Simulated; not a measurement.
Total g(r) from a molecular-dynamics run [in the run: Γ point only, which a denser mesh shifts by 0.2 GPa in pressure and 0.01 eV/Å in forces]. Level of theory: PBE (plane waves, PAW).

(r (Å), g(r)): (1.02, 0.00); (1.14, 0.00); (1.26, 0.00); (1.38, 0.00); (1.50, 0.00); (1.62, 0.00); (1.74, 0.00); (1.86, 5.59); (1.98, 2.01); (2.10, 0.00); (2.22, 0.00); (2.34, 0.00); (2.46, 0.00); (2.58, 0.00); (2.70, 0.00); (2.82, 0.00); (2.94, 0.18); (3.06, 5.12); (3.18, 3.40); (3.30, 0.06); (3.42, 0.03); (3.54, 1.59); (3.66, 4.08); (3.78, 0.71); (3.90, 0.01); (4.02, 0.00); (4.14, 0.00); (4.26, 0.32)

Question: Which system gave this curve?
(A) AlN (zinc blende; a metastable form), crystal, 313 K, 2.0 GPa
(B) CoSi (B20 type), crystal, 292 K, 9.7 GPa
(C) Al (fcc), crystal, 306 K, 2.1 GPa
(D) Si15B, liquid, 2284 K

Answer: A, AlN (zinc blende; a metastable form), crystal, 313 K, 2.0 GPa
